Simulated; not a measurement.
# What Sn → W does to SnS

The reference is SnS in the GeS type structure (space group Pnma, No. 62; a = 10.912 Å, b = 3.954 Å, c = 4.111 Å).

Now apply this change: every Sn is replaced by W, then cell and atoms are relaxed.

Method: PBEsol-D3(BJ), no spin-orbit coupling, earlier PAW set. k-mesh 5×15×12 (Γ-centred); smearing 0.05 eV (Fermi–Dirac), for the changed cell.

```csv
quantity,base,changed,shift
density,5.65 g/cm³,12.72 g/cm³,+7.07 g/cm³
space group,Pnma (No. 62),Pnma (No. 62),–
band gap,0.30 eV,zero,–
```

Cost of the whole job for the changed cell (relaxation, final SCF and bands): roughly 12 core-minutes.

No phonon test of stability was made. As relaxed here, WS is a hypothetical phase, not in the database extracts checked. All final runs are without spin polarisation. WS changed shape or symmetry markedly on relaxing and may have left the parent's structure type. A zero or small gap of SnS can be the functional's error rather than a property of the material.
